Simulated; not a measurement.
Consider Rh vacancy in AlRh (Pm-3m), neutral cell. Level of theory: PBE, PAW (plane waves to 420 eV).

54-site cell at the relaxed PBE lattice, a 2×2×2 k-point mesh shifted by half a step, smearing 0.10 eV, spin-restricted, no finite-size correction. Energies are static. Forms of the defect that were not tried may lie lower.

Barriers: single points on a 3×3×3 k-point mesh shifted by half a step at the bands' geometries.

The step: a nearby Rh atom hops onto the vacant site; the atom moves 3.03 Å along (0.00, 0.00, 1.01) of the unit cell; the moving atom starts with neighbours 4 Al at 2.57, 4 Al at 2.59; Rh at 2.98, 4 Rh at 3.00 Å and ends with 4 Al at 2.57, 4 Al at 2.59; Rh at 2.98, 4 Rh at 3.00 Å.

Problem. Give the migration barrier of this step at the level PBE, PAW.

Solution. 3.19 eV, the same both ways. At the saddle the moving atom has neighbours 4 Al at 2.34 Å. The saddle point's order was not checked, and it lies on a symmetry element of the cell, where a band can be held.
